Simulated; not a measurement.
**How far PBE and PBEsol part for hypothetical P4_2/nmc SnO2, pressure 0.7 GPa**

The reference is SnO$_{2}$ (space group P4_2/nmc, No. 137; a = 3.593 Å, c = 5.532 Å; a hypothetical phase, not in the database extracts checked; a tetragonally distorted fluorite structure of the tetragonal zirconia type, each Sn with four near and four farther O neighbours).

(Cell as relaxed with PBE.)

Levels (PAW): PBE (420 eV, spin-orbit coupling left out); PBEsol (420 eV, without spin-orbit coupling).

Each level relaxes its own structure.

```
base                      PBE    PBEsol
-------------------  --------  --------
volume per atom      11.90 Å³  11.40 Å³
lattice parameter a   3.593 Å   3.558 Å
band gap              0.79 eV   0.93 eV
```

Modification: cell and atoms relaxed at a pressure of 0.7 GPa.

```csv
quantity,PBE,PBEsol
lattice parameter a,3.589 Å,3.554 Å
band gap,0.81 eV,0.96 eV
electron mass,"0.16 mₑ along c, 0.13 mₑ across (at Γ)","0.17 mₑ along c, 0.14 mₑ across (at Γ)"
```

PBE's lattice parameter a lies 0.035 Å above PBEsol's (1.0 %); PBE's band gap lies 0.15 eV below PBEsol's. Neither level is exact; PBEsol is the comparison here, not a measurement.

Load acts through the strain it causes; cell and atoms are relaxed under it. Effective masses come from finite differences of ±0.01 Å⁻¹. Stability against distortions was not tested. No dispersion term is included.
